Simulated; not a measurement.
Reference: SiC (F-43m), PBEsol with spin-orbit coupling, rigid bands (plane waves, PAW); axes and stresses refer to this cell.

```
CELL_PARAMETERS angstrom
      0.00000     2.17840     2.17840
      2.17840     0.00000     2.17840
      2.17840     2.17840     0.00000
ATOMIC_POSITIONS crystal
  Si 0.25000 0.25000 0.25000
  C  0.00000 0.00000 0.00000
```

The band gap is 1.24 eV. The hole conductivity mass comes out as 0.70 mₑ and the Seebeck coefficient, n-type 1e19 cm⁻³ is -249 μV/K.

Problem. Change: biaxial stress xx = yy = -1 GPa (compression positive). What happens to band gap, hole conductivity mass, Seebeck coefficient, n-type 1e19 cm⁻³?

Solution. band gap drops to 1.20 eV; hole conductivity mass moves little, to 0.70 mₑ; Seebeck coefficient, n-type 1e19 cm⁻³ falls in size to -240 μV/K.

Problem. Change: biaxial stress xx = yy = 1 GPa (compression positive). What happens to band gap, hole conductivity mass, Seebeck coefficient, n-type 1e19 cm⁻³?

Solution. band gap moves little, to 1.22 eV; hole conductivity mass moves little, to 0.70 mₑ; Seebeck coefficient, n-type 1e19 cm⁻³ moves little, to -242 μV/K.

Problem. Change: biaxial stress xx = yy = 2 GPa (compression positive). What happens to band gap, hole conductivity mass, Seebeck coefficient, n-type 1e19 cm⁻³?

Solution. band gap decreases to 1.19 eV; hole conductivity mass moves little, to 0.69 mₑ; Seebeck coefficient, n-type 1e19 cm⁻³ drops in size to -229 μV/K.

Problem. Change: hydrostatic pressure -2 GPa. What happens to band gap, hole conductivity mass, Seebeck coefficient, n-type 1e19 cm⁻³?

Solution. band gap moves little, to 1.25 eV; hole conductivity mass moves little, to 0.70 mₑ; Seebeck coefficient, n-type 1e19 cm⁻³ moves little, to -249 μV/K.

Problem. Change: hydrostatic pressure 2 GPa. What happens to band gap, hole conductivity mass, Seebeck coefficient, n-type 1e19 cm⁻³?

Solution. band gap moves little, to 1.23 eV; hole conductivity mass moves little, to 0.70 mₑ; Seebeck coefficient, n-type 1e19 cm⁻³ moves little, to -249 μV/K.

Problem. Change: uniaxial stress zz = -2 GPa (compression positive). What happens to band gap, hole conductivity mass, Seebeck coefficient, n-type 1e19 cm⁻³?

Solution. band gap drops to 1.20 eV; hole conductivity mass moves little, to 0.69 mₑ; Seebeck coefficient, n-type 1e19 cm⁻³ falls in size to -230 μV/K.

Masses are for dilute carriers at 300 K, harmonic means over directions unless an axis is named. Seebeck coefficients are for the stated density at 300 K, with one relaxation time for all states and whether or not that doping can be reached. Stresses and pressures are the targets of the relaxation.  The structure type is held under load, also where the real crystal would transform.
